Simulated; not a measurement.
Partial pair distribution functions of a relaxed model of amorphous Si24O24C12N12, broadened by 0.06 Å; density 2.35 g/cm³. Calculation: PBE, scalar-relativistic without spin-orbit coupling (plane waves to 420 eV, PAW). In the spin-polarised cell the level spacing at the Fermi energy can part levels of unlike spin.

It comes from a melt-quench run on a machine-learned potential (CHGNet), relaxed afterwards by DFT. O and N atoms were pushed apart under 1.9 Å during the dynamics, to hinder bonds among them. The hot cell started wider than the set density and was brought back towards it in steps. It is the lowest in DFT energy of 2 quenches. It is a model cell: composition and starting density were chosen by hand, and all elements were melted together. No dispersion term was used. Its density started from a set value of 2.35 and ended at 2.35 g/cm³. Cooling (nominally 470 K/ps over its main leg) ran many orders faster than in experiment, which tends to leave more defects and strain. A cell of this size samples the disorder only roughly. The volume was held where the preparation left it and the shape relaxed, at a PBE pressure of -1.2 GPa (tension). Stress components on the final sampling reach 1.3 GPa.

```csv
r (Å),g Si-O,g Si-C,g Si-Si,g O-O
1.40,0.01,0.00,0.00,0.00
1.50,0.87,0.00,0.00,0.00
1.60,9.56,0.00,0.00,0.00
1.70,9.82,0.18,0.00,0.00
1.80,2.13,2.71,0.00,0.00
1.90,0.65,6.30,0.00,0.00
2.00,0.03,4.04,0.00,0.00
2.10,0.00,1.45,0.00,0.00
2.20,0.00,0.32,0.00,0.00
2.30,0.00,0.01,0.02,0.00
2.40,0.00,0.10,0.36,0.18
2.50,0.00,0.74,0.80,2.22
2.60,0.04,1.40,1.07,5.30
2.70,0.28,1.74,1.08,4.32
2.80,0.27,1.91,1.20,2.09
2.90,0.19,0.99,1.54,0.58
3.00,0.43,0.49,1.65,1.04
3.10,0.66,0.32,2.30,1.17
3.20,0.95,0.41,2.84,0.83
3.30,1.02,0.56,1.52,0.33
3.40,1.10,0.61,0.72,0.08
3.50,1.53,0.90,0.39,0.46
3.60,1.39,0.73,0.52,0.71
3.70,0.98,0.56,0.50,0.73
3.80,0.97,0.50,0.47,0.67
3.90,0.90,1.09,0.61,0.37
4.00,1.22,1.45,1.01,0.47
4.10,1.52,1.22,1.14,0.69
4.20,1.90,1.15,1.48,0.92
4.30,1.34,1.38,0.79,0.93
4.40,1.45,1.02,0.62,0.96
4.50,1.31,0.99,0.88,1.06
4.60,0.90,1.10,1.06,1.11
4.70,0.71,1.26,0.89,1.19
```

Within 2.04 Å each Si has 2.00 O neighbours on average.
